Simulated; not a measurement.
## Ir: biaxial strain +0.83 %, plane normal [111], relaxed out of plane

Start from Ir in the fcc (Cu type) structure (space group Fm-3m, No. 225; a = 3.8716 Å; relaxed with 0.1 eV smearing). Axes: x, y, z lie along the cube axes.

Perturbation: tensile biaxial strain of 0.83 % in the plane normal to [111], as in epitaxy on a mismatched substrate; the out-of-plane cell vector and the atoms relax.

Computed with plane-wave PAW DFT at the PBE level (unnamed code 420 eV), no spin-orbit coupling. Settings: 29×29×29 k-points, 0.1 eV Fermi–Dirac smearing.

The space group becomes R-3m (No. 166) (base: Fm-3m (No. 225)) and the shortest interatomic distance stays 5.173 bohr. The energy goes up by 4.7 meV/atom and the pressure (mean of the normal stresses, compression positive) goes from zero to -4.1 GPa. The band gap is still zero and the out-of-plane strain amounts to -0.42 %. The ratio −ε⊥/ε∥ comes out as 0.51 and the mean in-plane stress (compression positive) comes out as -6.1 GPa.

Cost of the whole job for the changed cell (relaxation, final SCF and bands): roughly 80 core-seconds.

Whether these cells are dynamically stable was not tested. The final runs are not spin-polarised.
